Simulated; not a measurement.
Converging zone-centre phonons against the mesh: Pb (P6_3/mmc, 2 atoms in the cell)

```yaml
crystal:
  lattice:
    - [3.45423, 0.00000, 0.00000]
    - [-1.72712, 2.99145, 0.00000]
    - [0.00000, 0.00000, 5.96740]
  atoms:
    - { symbol: Pb, position: [0.33333, 0.66667, 0.25000] }
    - { symbol: Pb, position: [0.66667, 0.33333, 0.75000] }
```

Method: LDA (PW92), default PAW files made with PBE (plane waves).

Base settings: basis.ecutwfc = 420 eV; kpoints.mp_grid.grid = 11 11 6; hamiltonian.xc = lda; hamiltonian.pseudopotentials = {kind: paw} (the program's default PAW files); scf.occupations.method = gaussian; scf.occupations.width = 0.1 eV.

In this ladder: phonons.method = dfpt.

Frequencies are those of the unrelaxed cell, without the LO-TO term of polar crystals. Where the highest one is 0.0, it belongs to the acoustic modes: on that mesh the optical modes came out imaginary, an artefact of too few k-points. This is hcp lead; at ambient conditions lead is fcc.

Only quantities that move along the ladder and can be compared are tabulated.

Core times come from one kind of shared machine, to one figure; runs under 30 s give none.

The starting cell comes from a database of computed structures (which also holds hypothetical and non-ambient phases and stackings), without a prior relaxation at this level. Its lattice was rescaled by up to half a per cent.

Steps (kpoints.mp_grid.grid): 3 3 2; 4 4 2; 5 5 3; 6 6 3; 7 7 4; 9 9 5; 13 13 7; 16 16 8; 20 20 10; 25 25 13.

Problem. What is the coarsest kpoints.mp_grid.grid that holds the highest zone-centre frequency within 10 cm⁻¹ of the last step, with all finer ones?

Solution. 13 13 7, at about 0.08 of the last step's time; the step before is off by 28 cm⁻¹.

```tsv
kpoints.mp_grid.grid	highest zone-centre frequency (cm⁻¹)	core time / last (rough)
3 3 2	49.2	–
4 4 2	0.0	–
5 5 3	44.5	–
6 6 3	55.6	–
7 7 4	0.0	–
9 9 5	20.1	–
13 13 7	43.1	0.08
16 16 8	51.3	0.2
20 20 10	51.1	0.4
25 25 13	48.3	1
```

Keys are those of the program.
